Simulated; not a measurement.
Take ZnS in the wurtzite structure (space group P6_3mc, No. 186) as the base.

```
CELL_PARAMETERS angstrom
      3.84511     0.00000     0.00000
     -1.92255     3.32996     0.00000
      0.00000     0.00000     6.30566
ATOMIC_POSITIONS crystal
  Zn 0.66667 0.33333 0.99985
  Zn 0.33333 0.66667 0.49985
  S  0.66667 0.33333 0.62535
  S  0.33333 0.66667 0.12535
```

The other end (x = 1) is CdS in the wurtzite structure (space group P6_3mc, No. 186): 26.04 Å³/atom, gap 1.11 eV.

Level of theory: PBE, no SOC.

Cd replaces a fraction x of Zn; each row is one arrangement (x, atoms in the cell, starting space group or random), fully relaxed.

One change was made to it. Results:

The volume per atom goes up by 2.73 Å³ to 22.91 Å³; the band gap decreases by 0.61 eV (2.08 eV → 1.47 eV); the mean first-shell distances comes out as Zn–S 2.369 Å (end compound 2.357 Å), Cd–S 2.559 Å (end compound 2.565 Å).

**Question.** Which change produced these results?
A) x(Cd) = 0.667, 12 atoms, Cmc2_1
B) x(Cd) = 0.5, 12 atoms, Cm
C) x(Cd) = 0.833, 12 atoms, R3
D) x(Cd) = 0.333, 12 atoms, P6_3mc

**Answer.** B, x(Cd) = 0.5, 12 atoms, Cm. For comparison, the mean first-shell distances in the other runs: x(Cd) = 0.333, 12 atoms, P6_3mc gives Zn–S 2.387 Å (end compound 2.357 Å), Cd–S 2.519 Å (end compound 2.565 Å); x(Cd) = 0.833, 12 atoms, R3 gives Zn–S 2.387 Å (end compound 2.357 Å), Cd–S 2.562 Å (end compound 2.565 Å); x(Cd) = 0.667, 12 atoms, Cmc2_1 gives Zn–S 2.387 Å (end compound 2.357 Å), Cd–S 2.555 Å (end compound 2.565 Å).

These are small ordered cells, not random alloys; other orderings at the same x differ. Whether these cells are dynamically stable was not tested.
